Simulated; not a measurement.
Consider ZrO2 in the fluorite structure (space group Fm-3m, No. 225).

```cif
data_O2Zr
_chemical_formula_sum 'Zr1 O2'
_space_group_name_H-M_alt 'P 1'
_space_group_IT_number 1
_cell_length_a 3.61747
_cell_length_b 3.61747
_cell_length_c 3.61747
_cell_angle_alpha 60.000
_cell_angle_beta 60.000
_cell_angle_gamma 60.000
loop_
_space_group_symop_operation_xyz
  'x, y, z'
loop_
_atom_site_label
_atom_site_type_symbol
_atom_site_fract_x
_atom_site_fract_y
_atom_site_fract_z
_atom_site_occupancy
Zr1 Zr 0.00000 0.00000 0.00000 1
O1 O 0.25000 0.25000 0.25000 1
O2 O 0.75000 0.75000 0.75000 1
```

The other end (x = 1) is HfO2 in the fluorite structure (space group Fm-3m, No. 225): 11.04 Å³/atom, gap 3.75 eV; this end may not be an ambient phase.

All numbers come from DFT with PBE, PAW potentials and a 420 eV plane-wave cutoff, no spin-orbit coupling.

For the base:

- Band gap = 3.32 eV

One thing is altered: Hf replaces 25.0 % of the Zr, ordered in a cell of 12 atoms (starting symmetry Cmmm) and fully relaxed.

Tabulated Pauling electronegativity and covalent radius: Zr 1.33, 1.75 Å; Hf 1.30, 1.75 Å.

Starting cell:

```xyz
12
Lattice="0.0000 -2.5557 -2.5557 -5.1113 2.5557 -2.5557 5.1113 2.5557 -2.5557" Properties=species:S:1:pos:R:3 pbc="T T T"
Zr     0.0000     0.0000     0.0000
Zr    -2.5557     2.5557    -5.1113
Hf    -2.5557     0.0000    -2.5557
Zr     0.0000     2.5557    -2.5557
O     -3.8335     1.2778    -3.8335
O     -1.2778     3.8335    -3.8335
O     -1.2778     1.2778    -1.2778
O      1.2778     1.2778    -3.8335
O     -1.2778     1.2778    -3.8335
O      1.2778     3.8335    -3.8335
O      1.2778     1.2778    -1.2778
O      3.8335     1.2778    -3.8335
```

Problem. How does this affect the band gap, deviation of the volume from the linear and mean first-shell distances?

Solution. The band gap stays almost the same, 3.32 eV before and 3.33 eV after (the k-meshes differ, 11×11×11 for the base and 6×6×9 for the mixed cell, so a difference this small has no sure sign); the deviation of the volume from the linear (Vegard-type) interpolation comes out as 0.0 %; the mean first-shell distances is Zr–O 2.215 Å (end compound 2.215 Å), Hf–O 2.208 Å (end compound 2.207 Å).

These are small ordered cells, not random alloys; other orderings at the same x differ. Spin-orbit coupling, missing from the scalar runs, can matter with Hf. No phonon test of stability was made; cubic ZrO2 is known to be unstable at low temperature against shifts of its oxygen atoms, which the symmetry kept in these relaxations holds back. This is not the structure that ZrO2 has at room temperature and ambient pressure. This is not the structure that HfO2 has at room temperature and ambient pressure.
